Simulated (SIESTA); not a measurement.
A short convergence ladder for Mn₂As (Cu₂Sb type, P4/nmm, lowered to P4mm by one displaced atom; 6 atoms in the cell)

```
CELL_PARAMETERS angstrom
      3.59694     0.00000     0.00000
      0.00000     3.59694     0.00000
      0.00000     0.00000     6.30325
ATOMIC_POSITIONS crystal
  Mn 0.50000 0.00000 0.36075
  Mn 0.00000 0.50000 0.64718
  Mn 0.50000 0.50000 0.00000
  Mn 0.00000 0.00000 0.00000
  As 0.50000 0.00000 0.73833
  As 0.00000 0.50000 0.26167
```
Moments meant for the start (each program seeds them in its own way; μB, in the order of the atoms Mn Mn Mn Mn As As): 4.0 4.0 4.0 4.0 0.0 0.0.

Base method: GGA PBEsol, numerical atomic orbitals DZP, PseudoDojo PBEsol standard norm-conserving potentials (rewritten from UPF to PSML) (SIESTA).

Base settings: XC.functional = GGA; XC.authors = PBEsol; potentials = PseudoDojo PBEsol standard; PAO.BasisSize = DZP; PAO.EnergyShift = 0.01 Ry; MeshCutoff = 300 Ry; kgrid.MonkhorstPack = 4 4 3; OccupationFunction = FD; ElectronicTemperature = 100 meV; Spin = polarized.

Core times come from one kind of shared machine, to one figure; runs under 30 s give none.

**The k-point mesh**

The second cell is the first with its lattice scaled by 0.98.

Only quantities that move along the ladder and can be compared are tabulated.

```csv
kgrid.MonkhorstPack,free energy less the last step's (meV/atom),energy of the compressed cell less the first (meV/atom),pressure (GPa),largest difference of a force vector from the last step's (eV/Å),net moment (μB/atom),core time / last (rough)
2 2 1,18.95,4.90,-2.21,0.307,1.742,0.5
3 3 2,-8.45,4.66,-4.06,0.106,1.697,0.3
4 4 3,0.26,2.83,-4.02,0.014,1.675,0.6
7 7 4,0.00,3.18,-3.92,0.000,1.682,1
```

Coarsest kgrid.MonkhorstPack that holds the forces within 0.02 eV/Å: not settled: the last two steps still differ by 0.014 eV/Å, over half the tolerance, so the ladder does not show it.

Coarsest kgrid.MonkhorstPack that holds the free energy within 2 meV/atom of the last step, with all finer ones: 4 4 3; the step before is off by 8.5 meV/atom.

Coarsest kgrid.MonkhorstPack that holds the net moment within 0.05 μB/atom of the last step, with all finer ones: 3 3 2, at about 0.3 of the last step's time; the step before is off by 0.061 μB/atom.

On the base run: the starting cell comes from a database of computed structures (which also holds hypothetical and non-ambient phases and stackings), without a prior relaxation at this level. Its lattice was rescaled by up to half a per cent. One atom was moved a little off its site on purpose. The magnetic order is the one reached from a start with all Mn moments parallel; others were not searched systematically. Real Mn₂As is an antiferromagnet, so the net moment here is not that of its ground state. Values carry the incompleteness of an atom-centred basis. In the base run, with a pressure of about -4 GPa the cell is away from its equilibrium volume at this level. Without a gap this mesh is coarse (it stands for a supercell whose shortest vector is 14 Å).
